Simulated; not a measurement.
Take SrVO3 in the cubic perovskite structure (space group Pm-3m, No. 221; a = 3.8407 Å; ferromagnetic) as the base.

Computed with an electronic-structure code, r2SCAN, PAW, cutoff 500 eV, no spin-orbit coupling.

For the base:

* **Shortest interatomic distance**: 3.629 bohr
* **Largest site moment**: 0.82 μB

Modification: a hydrostatic pressure of 10 GPa.

### Question
Predict the new shortest interatomic distance and largest site moment.

### Answer
The shortest interatomic distance falls by 0.056 bohr, from 3.629 bohr to 3.573 bohr; the largest site moment shrinks by 0.055 μB, from 0.82 μB to 0.76 μB.

The magnetic state is the one reached from the starting moments; real SrVO3 is a paramagnetic metal without magnetic order, so the ferromagnetic moment belongs to this r2SCAN calculation, not to the material. Load acts through the strain it causes; cell and atoms are relaxed under it. Stability against distortions was not tested. No other phases were tried under pressure. No Hubbard U is applied, and correlation can decide whether such a compound is a metal.
